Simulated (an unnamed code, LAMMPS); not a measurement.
Crystalline Si, 1000 atoms, one frame of classical dynamics at 100 K, cell scaled from the potential's lattice parameter to the PBE one and held. Cell 27.35 × 27.35 × 27.35 Å, Si1000, 1000 atoms. Prepared with modified Tersoff potential of Kumagai et al. (Si.tersoff.mod) run with LAMMPS: 30 ps at 100 K at fixed volume, last frame. The 60 atoms nearest one atom, with forces from PBE, support functions at accuracy medium on the grid of 420 eV run with the unnamed code on the whole cell:

```tsv
x (Å)	y	z	Fx (eV/Å)	Fy	Fz
0.000	0.000	0.000	0.37	0.26	0.40
-1.364	-1.307	-1.360	-0.29	-0.49	-0.11
1.366	1.419	-1.338	0.14	-0.32	0.22
-1.357	1.373	1.404	0.13	-0.31	0.34
1.410	-1.377	1.393	-0.51	0.06	-0.52
-2.676	2.730	0.040	-0.21	-0.31	-0.08
2.743	0.012	-2.665	0.18	-0.23	0.33
-2.702	-2.724	0.037	-0.35	0.03	-0.32
-0.024	-2.746	-2.691	0.15	0.08	-0.01
0.013	-2.726	2.715	-0.18	0.05	0.40
0.004	2.763	-2.696	-0.41	-0.49	0.08
2.721	-0.046	2.756	0.07	0.41	0.29
2.738	2.746	0.076	-0.16	-0.26	-0.15
2.749	-2.757	0.041	-0.03	-0.26	-0.19
-2.752	0.031	-2.755	-0.26	-0.36	0.47
-2.742	-0.005	2.808	0.30	-0.07	-0.35
-0.009	2.769	2.786	-0.05	-0.18	-0.39
1.366	-1.349	-4.015	-0.22	-0.07	-0.30
-4.056	1.370	-1.294	-0.47	0.09	-0.44
-1.357	4.076	-1.306	0.15	0.48	-0.15
1.297	1.328	4.096	0.52	0.07	0.09
-1.389	1.380	-4.063	0.42	0.21	-0.20
4.091	1.340	1.412	-0.26	-0.07	-0.15
-4.096	-1.358	1.395	-0.32	0.02	0.07
1.355	4.111	1.386	0.15	0.08	0.37
1.374	-4.120	-1.353	-0.10	0.05	0.13
-1.372	-4.103	1.409	-0.01	0.27	-0.13
4.161	-1.436	-1.306	-0.30	0.64	-0.27
-1.366	-1.406	4.169	-0.19	0.03	-0.59
-0.055	-0.037	-5.429	0.43	0.38	0.45
-0.032	-5.447	0.053	0.44	-0.19	-0.34
-0.009	5.473	0.062	-0.56	0.02	0.17
-0.022	-0.025	5.482	0.05	-0.06	0.23
5.486	0.047	0.027	-0.05	-0.62	0.02
-5.518	0.043	0.027	0.71	-0.36	0.11
4.089	1.396	-4.014	0.10	-0.29	-0.18
1.325	4.105	-4.023	0.07	0.34	-0.60
-4.089	4.035	1.340	-0.36	0.26	0.54
4.057	4.132	-1.272	0.28	-0.08	-0.32
1.355	-4.099	4.076	-0.03	-0.13	0.42
-4.141	-1.415	-4.046	0.04	0.39	-0.10
-1.360	-4.120	-4.091	-0.11	0.11	-0.03
4.072	-1.395	4.141	0.28	-0.04	-0.20
-1.390	4.095	4.128	-0.37	0.28	0.21
-4.092	-4.154	-1.337	0.15	0.59	0.00
-4.083	1.366	4.154	-0.36	-0.31	0.15
4.084	-4.191	1.358	0.06	0.42	0.30
2.713	2.751	-5.357	-0.09	-0.08	-0.33
2.680	5.435	-2.676	0.15	0.27	0.21
2.677	-2.748	-5.409	0.15	0.04	-0.05
5.380	2.738	2.753	-0.08	0.20	0.29
-2.736	5.454	-2.651	-0.03	0.25	-0.33
-2.672	2.803	-5.433	-0.58	-0.20	-0.31
-5.450	2.695	2.757	0.07	0.18	0.14
2.672	2.678	5.503	-0.10	-0.01	0.16
-2.780	-2.748	-5.422	0.14	-0.25	-0.20
-5.480	2.741	-2.686	0.18	-0.18	0.28
5.445	2.799	-2.701	-0.10	-0.18	0.45
-2.705	-5.468	2.752	-0.45	-0.18	0.37
5.444	-2.777	2.733	-0.41	-0.02	0.29
```
